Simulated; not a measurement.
Solutes at Σ17 (223) [1-10] symmetric tilt in Al (fcc)

Computed with PBE (plane waves to 420 eV, PAW).

One solute atom a bicrystal cell (high coverage: the cell is 2.9 Å long along the tilt axis, so the solutes form unbroken rows), four sites within some 1.4 Å of a boundary against the site farthest from both (only 3.9 Å away, so not quite bulk); the lowest of the four is given, negative where the solute is drawn in.

No spin-orbit coupling.

| solute | segregation energy (eV) |
|---|---|
| one Al atom replaced by Sc | ? |
| one Al atom replaced by Si | -0.054 |
| one Al atom replaced by Cu | -0.10 |
| one Al atom replaced by Zn | ? |
| one Al atom replaced by Na | -0.075 |
| one Al atom replaced by Mg | -0.050 |
| one Al atom replaced by Ga | -0.029 |
| one Al atom replaced by Li | -0.044 |

Question: Some entries are withheld; supply them.

Answer: 
- one Al atom replaced by Sc, segregation energy (eV): -0.16
- one Al atom replaced by Zn, segregation energy (eV): -0.042
